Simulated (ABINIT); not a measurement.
A short convergence ladder for InN (P6_3mc, 4 atoms in the cell)

```yaml
crystal:
  lattice:
    - [1.76115, -3.05040, 0.00000]
    - [1.76115, 3.05040, 0.00000]
    - [0.00000, 0.00000, 5.67150]
  atoms:
    - { symbol: In, position: [0.66667, 0.33333, 0.50000] }
    - { symbol: In, position: [0.33333, 0.66667, 0.00000] }
    - { symbol: N, position: [0.66667, 0.33333, 0.87900] }
    - { symbol: N, position: [0.33333, 0.66667, 0.37900] }
```

Base method: PBE, PAW (JTH v2.0 PBE PAW) (plane waves; ABINIT).

Base settings: pseudos = [In.GGA_PBE-JTH.xml, N.GGA_PBE-JTH.xml]; ecut = 26 Ha; pawecutdg = 52 Ha; pawxcdev = 0; ixc = 11; occopt = 3; tsmear = 0.05 eV; ngkpt = 4 4 2; nshiftk = 1; shiftk = 0 0 0.

**The force threshold of a relaxation**

On InN (P3m1, 4 atoms in the cell): one atom moved by 0.15 angstrom.

In this ladder: ionmov = 2; ntime = 40.

The mesh stays at the base's, so the ladder's end is converged at best in this setting alone.

Only quantities that move along the ladder and can be compared are tabulated.

```csv
tolmxf,free energy less the last step's (meV/atom),largest force left (eV/Å),relaxation steps
0.00389 Ha/bohr,0.41,0.1694,5
0.00194 Ha/bohr,0.04,0.0634,7
0.000972 Ha/bohr,0.01,0.0172,8
0.000583 Ha/bohr,0.01,0.0172,8
0.000389 Ha/bohr,0.01,0.0172,8
0.000194 Ha/bohr,0.00,0.0048,11
9.72e-05 Ha/bohr,0.00,0.0048,11
3.89e-05 Ha/bohr,0.00,0.0015,12
1.94e-05 Ha/bohr,0.00,0.0002,13
```

Coarsest tolmxf that holds the free energy within 0.2 meV/atom of the last step, with all finer ones: 0.00194 Ha/bohr; the step before is off by 0.41 meV/atom.

Coarsest tolmxf that holds the largest force left within 0.02 eV/Å of the last step, with all finer ones: 0.000972 Ha/bohr; the step before is off by 0.063 eV/Å.

On the base run: the starting cell has typed, rounded lattice constants, without a prior relaxation at this level. Its lattice was rescaled by up to half a per cent. In the base run, with a pressure of about 7 GPa the cell is away from its equilibrium volume at this level. The run gives no clean gap (levels at the Fermi energy touch, overlap or are partly filled at this smearing), which alone does not show that the compound is a metal. Without a gap this mesh is coarse (it stands for a supercell whose shortest vector is 11 Å).
